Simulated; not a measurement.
**PbTiO3: pressure series**

Base system: PbTiO3 (space group P4mm, No. 99; a = 3.860 Å, c = 4.260 Å).

Cell and atoms are relaxed at each pressure.

Computed with PBEsol (PAW, spin-orbit coupling left out).

Notes on the quantities. enthalpy: H = E + PV relative to the base's energy.

| change | enthalpy | lattice parameter a | c/a ratio |
|---|---|---|---|
| base | – | 3.860 Å | 1.104 |
| pressure −2 GPa | -0.16 eV/atom | 3.817 Å | 1.221 |
| pressure −1 GPa | -0.08 eV/atom | 3.829 Å | 1.175 |
| pressure 1.8 GPa | +0.14 eV/atom | 3.875 Å | 1.056 |
| pressure 4.2 GPa | +0.32 eV/atom | 3.871 Å | 1.035 |
| pressure 9 GPa | +0.68 eV/atom | 3.851 Å | 1.018 |
| pressure 18 GPa | +1.31 eV/atom | 3.811 Å | 1.007 |
| pressure 30 GPa | +2.13 eV/atom | 3.763 Å | 1.002 |
| pressure 45 GPa | +3.11 eV/atom | 3.709 Å | 1.001 |
| pressure 60 GPa | +4.05 eV/atom | 3.660 Å | 1.003 |

Load acts through the strain it causes; cell and atoms are relaxed under it. Whether these cells are dynamically stable was not tested. No other phases were tried under pressure. The final runs are not spin-polarised.
